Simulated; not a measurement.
A structure of Si 3C slid on a shuffle plane off equilibrium:

```xyz
12
Lattice="3.8679 0.0000 0.0000 -1.9339 3.3497 0.0000 0.0000 1.3399 18.9486" Properties=species:S:1:pos:R:3 pbc="T T T"
Si     0.0000     0.0000     0.0000
Si     0.0000     0.0000     2.3686
Si     0.0000     2.2331     3.1581
Si     0.0000     2.2331     5.5267
Si     0.0000     4.4662     6.3162
Si     0.0000     4.4662     8.6848
Si     0.0000     0.0000     9.4743
Si     0.0000     0.0000    11.8429
Si     0.0000     2.2331    12.6324
Si     0.0000     2.2331    15.0010
Si     0.0000     4.4662    15.7905
Si     0.0000     5.8061    18.1591
```

Computed with PBE (plane waves to 420 eV, PAW). Scalar-relativistic, without spin–orbit coupling. Its k-point mesh 9×9×2, Fermi–Dirac width 0.01 eV.

What forces act on the atoms (eV/Å, in the order given)?


```
atom     Fx      Fy      Fz
----  -----  ------  ------
Si1   0.000   0.252   0.021
Si2   0.000  -0.123   0.089
Si3   0.000   0.027  -0.042
Si4   0.000  -0.025   0.046
Si5   0.000   0.009  -0.043
Si6   0.000  -0.009   0.043
Si7   0.000   0.025  -0.046
Si8   0.000  -0.027   0.042
Si9   0.000   0.123  -0.089
Si10  0.000  -0.252  -0.021
Si11  0.000   1.171   0.606
Si12  0.000  -1.171  -0.606
```
